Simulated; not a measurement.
Structures of equal composition on the (000-1) surface of 4H silicon carbide (C plane on top): 2x2 C adatom at H3; 2x2 C adatom at T1; 2x2 C adatom at T4. The slabs share one bottom face, and each structure is named by its start. These are constructed structures in small cells; real faces may alloy, dewet or reconstruct in larger ones, and not all known structures of the face are among them. Slabs of about 11 Å, Fermi-Dirac smearing of 0.025 eV. Bottom of the slabs: H caps. Relaxed from the named starts with such symmetry as they have, on meshes of like density; energies extrapolated to zero smearing; all runs without spin polarisation, so magnetic states of the dangling bonds were not tried; no spin-orbit coupling, no U.

All values below come from r2SCAN, at the PBE geometry (plane waves to 500 eV, PAW).

Question: Put the candidates in order of energy per 1x1 cell, lowest first, for r2SCAN, at the PBE geometry.

Answer: 2x2 C adatom at H3 (0.000 eV), 2x2 C adatom at T1 (0.249 eV, no gap on the mesh), 2x2 C adatom at T4 (0.344 eV (3 C–C bonds formed), a narrow gap of 0.29 eV by band count)
